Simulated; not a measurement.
Defect calculation: O vacancy (broken-bond start) in metastable alpha cristobalite

Method: PBE, PAW (plane waves to 420 eV). The supercell holds 96 host sites (2×2×2 repeats of a cell of 12 atoms), with a 2×2×2 shifted k-point sampling for the final energies. Sites at the start: the O site; a neighbour pushed 0.95 Å away from the vacancy. Charged cells carry a point-charge image correction with potential alignment at far atoms. Dielectric constants: PBE linear response of the host. Host gap at this level: 5.51 eV. Finite-size and sampling errors can reach tenths of an eV here. The semilocal functional narrows the gap, so deep levels can fall outside it. Spin–orbit coupling is left out. Each state is the lowest found from its start.

Formation energies E_f are given with the Fermi level at the valence-band maximum. Chemical conditions: O-rich (Δμ(O) = 0.00 eV; only phases computed here count, gases as isolated molecules at 0 K); Si-rich (Δμ(O) = -4.17 eV; only phases computed here count, gases as isolated molecules at 0 K). Reference phases: O: O2 molecule in a box.

Charges with a result: +1, 0. Others weren't obtained, and one of them could lie lower, also by skipping a charge.

A further state could not be aligned with the host and is left out, so the set of levels is incomplete.

```
charge         moment (μB)  largest move off a lattice site (Å)  image correction with alignment (eV)  E_f, O-rich (eV)  E_f, Si-rich (eV)
------  ------------------  -----------------------------------  ------------------------------------  ----------------  -----------------
+1                     1.0                                 0.91                                  0.32              4.87               0.70
0       not spin-polarised                                 0.88                                  0.00              5.00               0.82
```

Transition levels above the valence-band maximum: ε(+1/0) = 0.12 eV. With a charge missing or unsettled, these needn't be thermodynamic levels.

Flagged in the runs: a host whose relaxation on this sampling wasn't shown to rest, a strain field that reaches the edge of the cell.
